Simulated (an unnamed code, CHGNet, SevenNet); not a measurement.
ZnO (model structure, started from the litharge type, P4/nmm, No. 129, 4 atoms in the cell): properties by level of theory

```
level (code)           equilibrium lattice constant a (Å)  lattice parameter c (Å)
---------------------  ----------------------------------  -----------------------
CHGNet-r²SCAN                                         [?]                    3.741
SevenNet-l3i5                                       4.004                      [?]
PBE-D3(BJ) (unnamed code)                                 3.974                    3.415
r²SCAN+rVV10 (unnamed code)                               3.944                      [?]
```

### Question
Complete the blanks.

### Answer

- CHGNet-r²SCAN, equilibrium lattice constant a (Å): 3.938
- SevenNet-l3i5, lattice parameter c (Å): 4.491
- r²SCAN+rVV10 (unnamed code), lattice parameter c (Å): 3.373

Caveats: the cell has another shape than the first-principles one, perhaps another minimum in the same group (SevenNet-l3i5); the cell grew over 20 % in volume from its start at all four levels. The unnamed code's density-functional and Hartree–Fock values are scalar-relativistic unless marked +SOC, with PAW data made under PBE.

The computed numbers hold no vibrational or temperature effects.

A model structure was made by putting elements into a prototype or built by hand; it is no filed structure, need not be a known phase, and can be a saddle point held by its symmetry.
